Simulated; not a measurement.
Consider a periodic stack without vacuum, hcp Ti (0 0 1) on zinc-blende BAs (1 1 1) (film strained to the substrate, started from cuts of the bulks and a machine-learned relaxation; slabs As15B15 and Ti16): substrate slab As15B15, film Ti16, surface cells [[1, 1], [-2, 1]] and [[-2, -2], [2, 0]], film strained by +0.2 and +0.2 %, outermost planes B/As and Ti/Ti as cut, which need not be the usual terminations. Its start:

```xyz
46
Lattice="5.8903 0.0000 0.0359 -2.9452 5.1012 -0.0082 2.3473 -0.0977 23.1168" Properties=species:S:1:pos:R:3 pbc="T T T"
As     0.9648     3.4348     1.6352
As     0.9767     0.0377     1.8110
As     3.9314     1.7230     1.4865
As     2.9067     3.4116     4.4515
As     2.9276     0.0314     4.4571
As    -0.0477     1.7384     4.4367
As    -1.0372     3.4299     7.2136
As     4.8583     0.0202     7.2466
As     1.9047     1.7246     7.2315
As     0.9009     3.4232    10.0056
As     6.7992     0.0219    10.0386
As     3.8555     1.7228    10.0104
As     2.8255     3.4119    12.8475
As     2.8548     0.0268    12.8284
As     5.7912     1.7184    12.8569
B     -1.0108     3.5832     0.9105
B      5.0549    -0.0700     0.9477
B      1.7987     1.6721     0.9127
B      0.9472     3.4274     3.7568
B      0.9561     0.0304     3.8474
B      3.8930     1.7252     3.7068
B      2.8941     3.4147     6.5413
B      2.9060     0.0317     6.5431
B     -0.0605     1.7318     6.5250
B     -1.0532     3.4280     9.2933
B      4.8428     0.0203     9.3277
B      1.8910     1.7232     9.3143
B      0.8845     3.4205    12.0918
B      6.7754     0.0162    12.1209
B      3.8306     1.7225    12.0888
Ti     0.6075     3.4331    14.9840
Ti     1.9792     0.7504    15.2617
Ti     3.5435     3.5193    15.3934
Ti     4.9563     0.9202    15.3166
Ti     3.4804    -0.0607    17.4432
Ti     2.0331     2.5509    17.4042
Ti     6.3933     0.0512    17.6093
Ti     5.0406     2.5827    17.5062
Ti     0.5871     3.4043    19.8624
Ti     2.0377     0.8718    19.8364
Ti     3.5372     3.4037    19.8903
Ti     4.8846     0.8979    19.9297
Ti     3.4303    -0.0206    22.2131
Ti     1.9606     2.5604    22.0333
Ti     6.4192     0.0630    22.0587
Ti     5.0062     2.4975    22.1432
```

The start was prepared with a machine-learned potential and then five earlier steps of this PBE relaxation, and the result is one local minimum, with the in-plane cell held and forces under 0.04 eV/Å; the film can end far from its bulk form.

The numbers are results of PBE (plane waves to 420 eV, PAW), not measurements. Spin–orbit coupling is left out; the runs are not spin-polarised; PBE gaps are too small against experiment. Its k-point mesh 5×5×1, Fermi–Dirac width 0.05 eV.

Problem. Predict the relaxed interface.

Solution. 
* **heights between the nearest atoms of the two slabs at the two interfaces**: 2.06 and 1.80 Å
* **As–Ti contacts across the interfaces within 1.22 times the sum of covalent radii**: 13, mean 2.91 Å
* **B–Ti contacts across the interfaces within 1.22 times the sum of covalent radii**: 7, mean 2.46 Å
* **slope of the mean potential energy in the substrate**: +5.3 MV/cm × e (for this thin slab between two unlike interfaces; not a property of bulk BAs)
